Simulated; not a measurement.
Take ZrN in the rock salt structure (space group Fm-3m, No. 225; a = 4.5956 Å; relaxed with 0.1 eV smearing) as the base. Axes: x, y, z lie along the cube axes.

(Cell as relaxed with PBE.)

Levels (PAW, earlier PAW set): PBE (420 eV, no SOC); PBEsol (420 eV, no SOC).

Each level relaxes its own structure.

| base | PBE | PBEsol |
|---|---|---|
| volume per atom | 12.13 Å³ | 11.80 Å³ |
| lattice parameter a | 4.596 Å | 4.553 Å |
| band gap | zero | zero |

Modification: the symmetric strain tensor [0.0008 0.0016 0.0087; 0.0016 0.0104 0.0106; 0.0087 0.0106 -0.0033]; the atoms relax in the strained cell.

```csv
quantity,PBE,PBEsol
energy relative to the base (free energy F),+5.6 meV/atom,(withheld)
shortest interatomic distance,2.290 Å,(withheld)
"pressure (mean of the normal stresses, compression positive)",-1.8 GPa,(withheld)
```

### Question
Given the PBE results, estimate those of PBEsol.

### Answer

- energy relative to the base (free energy F), PBEsol: +5.8 meV/atom
- shortest interatomic distance, PBEsol: 2.269 Å
- pressure (mean of the normal stresses, compression positive), PBEsol: -1.9 GPa

PBE's shortest interatomic distance lies 0.021 Å above PBEsol's (0.9 %). Neither level is exact; PBEsol is the comparison here, not a measurement.

No phonon test of stability was made. The final runs are not spin-polarised. An odd electron count without spin: ZrN.
